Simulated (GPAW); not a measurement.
A self-consistent single point of Be (P1, 4 atoms in the cell) with GPAW

Computed with PBE, GPAW PAW datasets PBE (gpaw-data 1.0.1) (plane waves; GPAW).

This input was run:

```python
from ase import Atoms
from ase.units import GPa
from gpaw import GPAW

atoms = Atoms(['Be', 'Be', 'Be', 'Be'],
              cell=[[2.270015, 0.000000, 0.000000],
                    [-1.135007, 1.965890, 0.000000],
                    [0.000000, 0.000000, 7.303787]],
              positions=[[0.000253, -0.005982, -0.012855],
                         [0.010323, 0.027560, 3.652609],
                         [0.001149, 1.299780, 1.875737],
                         [1.123285, 0.644533, 5.440197]],
              pbc=True)

calc = GPAW(mode={'name': 'pw', 'ecut': 800},
            xc='PBE',
            kpts=(11, 11, 3),
            occupations={'name': 'methfessel-paxton', 'width': 0.136, 'order': 1},
            nbands=-10,
            convergence={'density': 1e-05},
            symmetry={'symmorphic': False, 'tolerance': 0.0005},
            maxiter=100)

atoms.calc = calc

energy = atoms.get_potential_energy()
print('Energy (eV):', round(energy, 6))
forces = atoms.get_forces()
print('Forces (eV/Ang):')
print(forces.round(5))
stress = atoms.get_stress()
print('Stress (GPa, Voigt):', (stress / GPa).round(4))
```

Log, with long lists cut:

```
Input parameters:
  convergence: {density: 1e-05}
  kpts: [11 11  3]
  maxiter: 100
  mode: {ecut: 800,
         name: pw}
  nbands: -10
  occupations: {name: methfessel-paxton,
                order: 1,
                width: 0.136}
  symmetry: {symmorphic: False,
             tolerance: 0.0005}
  xc: PBE

species:
  Be:
    name: Beryllium
    Z: 4.0
    valence: 2
    core: 2
    charge: 0.0
    file: Be.PBE.gz

    # Using partial waves for Be as LCAO basis

Reference energy: -1592.739894  # eV

Spin-paired calculation

Convergence criteria:
 Maximum [total energy] change in last 3 cyles: 0.0005 eV / valence electron
 Maximum integral of absolute [dens]ity change: 1e-05 electrons / valence electron
 Maximum integral of absolute [eigenst]ate change: 4e-08 eV^2 / valence electron
 Maximum number of scf [iter]ations: 100

Symmetries present (total): 1
Symmetries with fractional translations: 0
363 k-points: 11 x 11 x 3 Monkhorst-Pack grid
182 k-points in the irreducible part of the Brillouin zone
       k-points in crystal coordinates                weights
   0:     0.00000000    0.00000000    0.00000000          1/363
   1:     0.00000000    0.00000000    0.33333333          2/363
   2:     0.00000000    0.09090909   -0.33333333          2/363
   [... 7 lines left out ...]
          ...
 181:     0.45454545    0.45454545    0.33333333          2/363

Wave functions: Plane wave expansion
  Cutoff energy: 800.000 eV
  Number of coefficients (min, max): 1653, 1691
  Pulay-stress correction: 0.000000 eV/Ang^3 (de/decut=0.000000)

Occupation numbers: Methfessel-Paxton:
  width: 0.1360  # eV
  order: 1

Eigensolver

Densities:
  Coarse grid: 15*15*48 grid
  Fine grid: 30*30*96 grid
  Total Charge: 0.000000

Density mixing:
  Method: separate
  Backend: pulay
  Linear mixing parameter: 0.05
  old densities: 5
  Damping of long wavelength oscillations: 50

Hamiltonian:
  XC and Coulomb potentials evaluated on a 30*30*96 grid
  External potential:
    NoExternalPotential

XC parameters: PBE with 2 nearest neighbor stencil

Number of atoms: 4
Number of atomic orbitals: 16
Number of bands in calculation: 14
Number of valence electrons: 8
Bands to converge: occupied

Density initialized from atomic densities
  14 bands from LCAO basis set

Atomic positions and initial magnetic moments

Positions:
   0 Be     0.000253   -0.005982   -0.012855    ( 0.0000,  0.0000,  0.0000)
   1 Be     0.010323    0.027560    3.652609    ( 0.0000,  0.0000,  0.0000)
   2 Be     0.001149    1.299780    1.875737    ( 0.0000,  0.0000,  0.0000)
   3 Be     1.123285    0.644533    5.440197    ( 0.0000,  0.0000,  0.0000)

Unit cell:
           periodic     x           y           z      points  spacing
  1. axis:    yes    2.270015    0.000000    0.000000    15     0.1311
  2. axis:    yes   -1.135007    1.965890    0.000000    15     0.1311
  3. axis:    yes    0.000000    0.000000    7.303787    48     0.1522

  Lengths:   2.270015   2.270014   7.303787
  Angles:   90.000000  90.000000 119.999997

Effective grid spacing dv^(1/3) = 0.1445

     iter     time        total  log10-change:
                         energy   eigst   dens
iter:   1 --:--:--   -14.619293
iter:   2 --:--:--   -14.621405   -1.58  -1.38
iter:   3 --:--:--   -14.617519c  -2.92  -1.41
iter:   4 --:--:--   -14.622164   -3.37  -1.55
iter:   5 --:--:--   -14.629033   -3.09  -1.72
iter:   6 --:--:--   -14.629125   -4.53  -2.31
iter:   7 --:--:--   -14.629158c  -5.60  -2.61
iter:   8 --:--:--   -14.629122c  -6.03  -2.72
iter:   9 --:--:--   -14.629120c  -7.72c -2.99
iter:  10 --:--:--   -14.629108c  -6.38  -3.05
iter:  11 --:--:--   -14.629107c  -8.95c -3.65
iter:  12 --:--:--   -14.629107c  -7.90c -3.71
iter:  13 --:--:--   -14.629107c  -8.76c -3.90
iter:  14 --:--:--   -14.629107c  -7.75c -3.97
iter:  15 --:--:--   -14.629107c  -9.53c -4.48
iter:  16 --:--:--   -14.629107c -10.20c -4.58
iter:  17 --:--:--   -14.629107c -11.11c -4.67
iter:  18 --:--:--   -14.629107c -10.10c -4.70
iter:  19 --:--:--   -14.629107c -10.96c -5.04c

Converged after 19 iterations.

Dipole moment: (-0.096255, -0.188806, 0.328434) |e|*Ang

Energy contributions relative to reference atoms: (reference = -1592.739894)

Kinetic:        +10.813403
Potential:       -3.991467
External:        +0.000000
XC:             -21.197685
Entropy (-ST):   -0.000470
Local:           -0.253045
SIC:             +0.000000
--------------------------
Free energy:    -14.629264
Extrapolated:   -14.629107

Showing only first 2 kpts
 Kpt  Band  Eigenvalues  Occupancy
  0     2     -1.84548    2.00000
  0     3      2.70846    2.00000
  0     4      7.89322   -0.06995
  0     5     17.01601    0.00000

  1     2     -0.29429    2.00000
  1     3      1.55214    2.00000
  1     4      9.57110   -0.00000
  1     5     13.02733    0.00000

Fermi level: 7.71872

No gap
No difference between direct/indirect transitions
Energy (eV): -14.629107

Forces in eV/Ang:
  0 Be   -0.01579   -0.00914    0.11562
  1 Be   -0.05975   -0.14562    0.03914
  2 Be    0.01524    0.08036   -0.41827
  3 Be    0.06030    0.07440    0.26350

Stress tensor:
     0.007882    -0.000862    -0.000340
    -0.000862     0.007874     0.000328
    -0.000340     0.000328     0.022621
Stress (GPa, Voigt): [ 1.2628  1.2615  3.6243  0.0526 -0.0545 -0.1381]
```

The run converged in 19 iterations. GPAW prints stress with tension positive.

The starting cell was generated: these elements placed on a structure prototype, without a prior relaxation; it need not be a known phase or ordering of this composition. Its atoms were displaced at random from the sites of space group no. 194.

Cost on one core of a shared machine: roughly 2 min.
